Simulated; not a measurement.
# Li, element substitutions

The reference is Li in the bcc (W type) structure (space group Im-3m, No. 229; a = 3.434 Å).

Each row replaces one element on all its sites; cell and atoms are relaxed.

Levels (PAW): PBEsol (420 eV, spin-orbit coupling left out); r2SCAN (500 eV, without spin-orbit coupling).

Pressures by level, all at the geometries relaxed with PBEsol:

```json
[
 {"case": "base", "PBEsol": "0.0 GPa", "r2SCAN": "0.5 GPa"},
 {"case": "Li → Cs", "PBEsol": "0.0 GPa", "r2SCAN": "0.3 GPa"},
 {"case": "Li → Yb", "PBEsol": "0.0 GPa", "r2SCAN": "1.5 GPa"},
 {"case": "Li → Rb", "PBEsol": "0.0 GPa", "r2SCAN": "0.3 GPa"}
]
```

The state of the 4f shell was not checked for lower solutions. Single points use the geometry relaxed with PBEsol. Their cutoffs differ, which shifts pressures a little. No phonon test of stability was made. For Yb in this form, whether it has been made was not checked. Starting moments died away, wholly or in part, for Li → Yb; another magnetic solution may exist. The final runs are not spin-polarised. This is not the structure that Yb has at room temperature and ambient pressure.
